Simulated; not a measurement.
## RuIn3 (P4₂/mnm, No. 136, 16 atoms in the cell; start mp-607450)

These are LDA (plane waves, PAW) values and carry that method's errors.

Numerical settings: plane-wave cutoff 520 eV, 6×6×6 k mesh, Fermi–Dirac smearing 0.01 eV, no spin polarisation, scalar-relativistic PAW data made under PBE.

Cell (relaxed with PBEsol):

```
In3Ru
1.0
    6.98319     0.00000     0.00000
    0.00000     6.98319     0.00000
    0.00000     0.00000     7.23340
In Ru
12 4
Direct
  0.15625   0.15625   0.26265
  0.84375   0.84375   0.73735
  0.34375   0.65625   0.76265
  0.65625   0.34375   0.23735
  0.84375   0.84375   0.26265
  0.15625   0.15625   0.73735
  0.65625   0.34375   0.76265
  0.34375   0.65625   0.23735
  0.50000   0.00000   0.00000
  0.50000   0.00000   0.50000
  0.00000   0.50000   0.50000
  0.00000   0.50000   0.00000
  0.65390   0.65390   0.00000
  0.34610   0.34610   0.00000
  0.84610   0.15390   0.50000
  0.15390   0.84610   0.50000
```

| Quantity | Result |
|---|---|
| band gap | 0.18 eV |
| smallest direct gap on the k points sampled | 0.58 eV |
| direct gap at Γ | 1.00 eV |

Note: cell and atoms aren't relaxed at this level (largest force component 0.05 eV/Å, pressure -2.8 GPa).

Spin–orbit coupling is not included.

Computed values are for the static lattice.

Cost on a shared machine: around 10 core-minutes (rough).

A start named mp-… is a Materials Project structure, which need not be a measured phase.

The program is an electronic-structure code.
